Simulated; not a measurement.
Data:

```yaml
crystal:
  lattice:
    - [-0.01236, 1.80641, 1.80641]
    - [1.80641, -0.01236, 1.80641]
    - [1.80641, 1.80641, -0.01236]
  atoms:
    - { symbol: B, position: [0.99992, 0.99992, 0.99992] }
    - { symbol: N, position: [0.25008, 0.25008, 0.25008] }
```

These are r2SCAN, rigid bands (plane waves, PAW, scalar-relativistic) values and carry that method's errors. Condition of this run: biaxial stress in (111) of -9 GPa (compression positive) (the target of the relaxation). Cell: cell and atoms relaxed with PBEsol, then loaded as said.

### Question
What conductivity effective mass do dilute electrons have at 300 K, taken from the conductivity averaged over directions?

### Answer
0.38 mₑ.

### Question
What conductivity effective mass do dilute holes have at 300 K, taken from the conductivity averaged over directions?

### Answer
0.66 mₑ. This is an average: under this stress holes are much lighter along [111] than in the (111) plane.

### Question
And the band gap?

### Answer
4.95 eV at this level; semilocal functionals usually fall short of the measured gap.

Rigid bands, one relaxation time for all states, no polarons. Spin-orbit coupling is left out. Geometry: cell and atoms relaxed with PBEsol.
